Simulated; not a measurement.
A stack in vacuum: Zr-slab (1×1) on GaN-ML (1×1), started at parallel, shifted by (2/3,1/3) (facing atoms over hollows or bridges; GaN-ML a predicted or substrate-bound sheet, here free; layers strained to one cell); relaxed from a spacing of 3.1 Å with the sideways registry held by symmetry, so it needn't be stable against sliding, and another start can end elsewhere.

All values below come from PBE+D3(BJ) (plane waves to 420 eV, PAW). Spin–orbit coupling is left out. Its k-point mesh 15×15×1, Fermi–Dirac width 0.05 eV. A dipole correction is on.

Q: Predict its spacing, binding and band alignment.

A: 
* **gap between facing atomic planes**: 2.46 Å
* **step of the vacuum level across the stack (top less bottom)**: -0.21 eV
* **in-plane strain of Zr-slab against the same thin slab relaxed alone**: +1.8 %
* **interaction energy of the frozen layers**: -86.6 meV/Å²
* **interaction energy without the D3 term at this geometry**: -45.7 meV/Å²
* **work functions of the lower and upper faces**: 4.37 and 4.16 eV
* **estimate of the barrier from a rigid shift of the sheet's edges**: withheld, since binding this strong or this close can mix the sheet's bands with the metal's
* **work function of the free Zr-slab face**: 4.21 eV
* **electron barrier by the Schottky–Mott rule, from the layers frozen as in the stack (GaN-ML buckled with Ga towards the metal, vacuum levels taken on the facing sides)**: 1.63 eV
